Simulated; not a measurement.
Take Li₃Bi (space group Fm-3m, No. 225; a = 6.653 Å; a cell from a computed database, its experimental status unchecked) as the base. Axes: x, y, z lie along the cube axes.

Modification: biaxial strain +0.57 %, plane normal [001], relaxed out of plane (Cartesian); in-plane vectors clamped, the third vector and the atoms free.

Levels (PAW): PBEsol (420 eV, no SOC); r2SCAN (500 eV, no spin-orbit coupling); HSE06 (420 eV, without spin-orbit coupling).

At the geometry relaxed with PBEsol, these levels gave the following band gaps, in shuffled order: (a) 0.36 eV, (b) 0.78 eV, (c) 0.73 eV.

Match each gap to its level.

(a) PBEsol; (b) HSE06; (c) r2SCAN.

Single points use the geometry relaxed with PBEsol. HSE06 gaps are upper bounds (no full band path). Spin-orbit coupling, missing from the scalar runs, can matter with Bi. No phonon test of stability was made.
